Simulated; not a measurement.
By PBEsol, the system below comes out a metal.

Input:

```xyz
2
Lattice="2.7078 0.0000 0.0000 -1.3539 2.3450 0.0000 0.0000 0.0000 4.2681" Properties=species:S:1:pos:R:3 pbc="T T T"
Ru     0.0000     1.5634     1.0670
Ru     1.3539     0.7817     3.2011
```

Space group of this cell: P6_3/mmc, hcp (Mg type). The cell is taken as given; by PBEsol its mean pressure is -5.7 GPa.

Computed with PBEsol (plane waves, PAW).

Varied: the period of the mesh across the current. Costs are rough processor-time ratios of whole runs on one shared host; the tightest setting serves as the reference and is not exact either. The current runs along the normal of (001).

| setting | rough cost against the tightest | ballistic conductance per area (both spins) (× 10¹⁵ S/m²) |
|---|---|---|
| 12×12 | about 1/10 | 1.59 |
| 18×18 | about 1/10 | 1.74 |
| 30×30 | about 1/5 | 1.68 |
| 48×48 | about 1/3 | 1.69 |
| 90×90 | 1 | 1.68 |

**Question.** Which is the loosest setting from which on the ballistic conductance per area (both spins) stays within 0.050 × 10¹⁵ S/m² of the tightest one?

**Answer.** 30×30; its cost against the tightest setting's is about 1/5. The loosest setting misses by 0.086 × 10¹⁵ S/m².
